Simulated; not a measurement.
Starting structure for a constructed model of the (100) surface of fcc Pt, a pseudomorphic layer of Ni in the host's stacking (bottom of the slab: a bare face, its two planes held).

```xyz
7
Lattice="2.8072 0.0000 0.0000 0.0000 2.8072 0.0000 0.0000 0.0000 28.0000" Properties=species:S:1:pos:R:3 pbc="T T T"
Pt     1.4036     1.4036     8.1077
Pt     0.0000     0.0000    10.0927
Pt     1.4036     1.4036    12.0777
Pt     0.0000     0.0000    14.0627
Pt     1.4036     1.4036    16.0477
Pt     0.0000     0.0000    18.0327
Ni     1.4036     1.4036    19.8923
```

These are PBE (plane waves to 420 eV, PAW) values and carry that method's errors.

Set-up: 7 atoms, 11.8 Å thick at the start; mesh 13x13x1; 0.1 eV smearing; dipole correction on; 2 atoms held, the rest relaxed; start symmetry kept, larger cells not searched; spin-polarised, no spin-orbit, no U. Held atoms (counted from 1): 1, 2.

**Question.** Which atoms move most when this structure relaxes, how far, and what energy is gained?

**Answer.** the energy falls by 0.17 eV. The run ends with a moment of 1.4 μB a cell. It is one candidate, not shown to be the stable structure of the face. Moves over a fifth of the largest (Å, atoms counted from 1):

```
atom    Δx    Δy     Δz
----  ----  ----  -----
Ni7   0.00  0.00  -0.23
```

Path of the relaxation:

```json
[
 {"step": "1", "E − E_final (eV)": "0.174", "largest force component (eV/Å)": "1.264"},
 {"step": "2", "E − E_final (eV)": "0.002", "largest force component (eV/Å)": "0.101"},
 {"step": "3", "E − E_final (eV)": "0.002", "largest force component (eV/Å)": "0.073"},
 {"step": "4", "E − E_final (eV)": "0.000", "largest force component (eV/Å)": "0.004"}
]
```
